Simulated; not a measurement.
Structure of amorphous Si$_{24}$O$_{47}$ (periodic cell):

```
CELL_PARAMETERS angstrom
     10.70188    -0.35069     0.16459
     -0.35069     9.99629    -0.03595
      0.16459    -0.03595    10.29587
ATOMIC_POSITIONS crystal
  Si 0.95990 0.69962 0.03547
  Si 0.41994 0.57119 0.94911
  Si 0.39156 0.12367 0.84914
  Si 0.45446 0.19989 0.40180
  Si 0.32340 0.10441 0.15140
  Si 0.79790 0.62291 0.54813
  Si 0.90212 0.18465 0.62485
  Si 0.07959 0.92988 0.21006
  Si 0.75989 0.90510 0.92106
  Si 0.13043 0.87273 0.49807
  Si 0.12630 0.24056 0.81801
  Si 0.64835 0.44414 0.33901
  Si 0.28673 0.43718 0.43093
  Si 0.99380 0.43243 0.45270
  Si 0.15191 0.53216 0.91374
  Si 0.27596 0.39700 0.12113
  Si 0.95065 0.13529 0.04325
  Si 0.88138 0.89473 0.62125
  Si 0.89378 0.41730 0.17662
  Si 0.65497 0.27512 0.77565
  Si 0.64875 0.50746 0.77946
  Si 0.35420 0.71683 0.47328
  Si 0.44085 0.61684 0.22698
  Si 0.38009 0.97741 0.59529
  O  0.85314 0.78732 0.98655
  O  0.16141 0.47168 0.06392
  O  0.53721 0.18043 0.82992
  O  0.06211 0.90998 0.36665
  O  0.57360 0.30806 0.39345
  O  0.42656 0.82542 0.56626
  O  0.03478 0.18808 0.70161
  O  0.24077 0.98740 0.53658
  O  0.37063 0.55639 0.50285
  O  0.80576 0.78377 0.52673
  O  0.07875 0.16327 0.94994
  O  0.75448 0.39267 0.24230
  O  0.43030 0.66781 0.07986
  O  0.77494 0.20505 0.71390
  O  0.91785 0.28673 0.08918
  O  0.75266 0.60199 0.70087
  O  0.47029 0.09287 0.51821
  O  0.27823 0.21716 0.80382
  O  0.54120 0.59054 0.85357
  O  0.59397 0.38701 0.67944
  O  0.99442 0.04916 0.16758
  O  0.29346 0.59659 0.87192
  O  0.37707 0.08916 0.00358
  O  0.91817 0.30173 0.51517
  O  0.20479 0.73489 0.47435
  O  0.33376 0.28929 0.43911
  O  0.90167 0.55996 0.10314
  O  0.05400 0.64701 0.91639
  O  0.02872 0.85323 0.61631
  O  0.22851 0.97645 0.18361
  O  0.37953 0.99333 0.75210
  O  0.99196 0.42834 0.29582
  O  0.70412 0.39692 0.87915
  O  0.39774 0.42061 0.02108
  O  0.24874 0.24494 0.16411
  O  0.11474 0.40422 0.82130
  O  0.83779 0.05671 0.97135
  O  0.41447 0.73766 0.32500
  O  0.04963 0.78637 0.13837
  O  0.88018 0.04177 0.55069
  O  0.43057 0.12323 0.26230
  O  0.55901 0.53332 0.25166
  O  0.14417 0.43611 0.47983
  O  0.31510 0.48800 0.26267
  O  0.82814 0.90157 0.76590
  O  0.93530 0.56458 0.51716
  O  0.69768 0.54520 0.45283
```

Methods: PBE, scalar-relativistic without spin-orbit coupling; r2SCAN, scalar-relativistic without spin-orbit coupling; HSE06, scalar-relativistic without spin-orbit coupling. Neutral PBE cell, which sets geometry, pressure and energy: sampling: a 2×2×2 Γ-centred mesh; Fermi-Dirac width 0.02 eV; no spin polarisation. The usual formal charges leave 2 electrons over, so the level spacing at the Fermi energy parts defect or band states and needn't be the band gap. Exact exchange is cut at the faces of this 10 Å cell, which leaves hybrid gaps a finite-size error.

Preparation: random packing, a CHGNet melt and quench, and a DFT relaxation. O atoms were pushed apart during the dynamics, to hinder bonds among them. The hot cell started wider than the set density and was brought back towards it in steps. It is the lowest in DFT energy of 2 quenches. It is a model cell: composition and starting density were chosen by hand, and all elements were melted together. No dispersion term was used. A short ab initio anneal came between quench and relaxation. Cooling ran many orders faster than in experiment, which tends to leave more defects and strain. A cell of this size samples the disorder only roughly. Volume and shape were free in the relaxation.

Problem. Give the pressure, the energy against reference phases and the spacing of the highest filled and lowest empty levels.

Solution. 
The pressure on a 2×2×2 Γ-centred mesh is 0.02 GPa and the largest force and stress component on that mesh (the relaxation ran on the zone centre alone) is 0.26 eV/Å and 0.0 GPa. The energy relative to alpha cristobalite + silicon (lowest mix at this level among the phases computed, not always the ambient ones) is 0.120 eV/atom. The level spacing at the Fermi energy on a 2×2×2 Γ-centred mesh (PBE) is 1.42 eV, the level spacing at the Fermi energy at the zone centre (PBE) is 1.59 eV and the level spacing at the Fermi energy at the zone centre (r2SCAN) is 1.91 eV. The level spacing at the Fermi energy at the zone centre (HSE06) is 2.54 eV. The distance between the nearest levels spread over more than a fifth of the atoms or a third of the atoms of their main element (six at least) (PBE, zone centre) is 5.13 eV.

Problem. At PBE and the zone centre, how localised are the states just below and above the Fermi level (participation number: the atoms over which a state spreads)?

Solution. The highest filled state is spread over 2.3 atoms' worth, largest on Si9, with weights by element (charge in smoothed Voronoi cells) Si 0.69, O 0.31. The lowest empty state is spread over 44.1 atoms' worth, largest on O68, with weights by element (charge in smoothed Voronoi cells) O 0.68, Si 0.32.

At PBE the levels at the filled edge of the gap are localised (band-tail or defect states), and the nearest spread-out levels lie 5.1 eV apart at the zone centre.

Neighbours within Si-Si 2.60 Å, Si-O 1.98 Å, O-O 1.58 Å count as bonded. Two cations that share two anions don't count as bonded, nor two that share one unless they lie closer than Si-Si 2.38 Å.

A PBE run started with 1 μB on atoms that lack a bond or may hold spare charge lost its moments; other starts weren't tried.
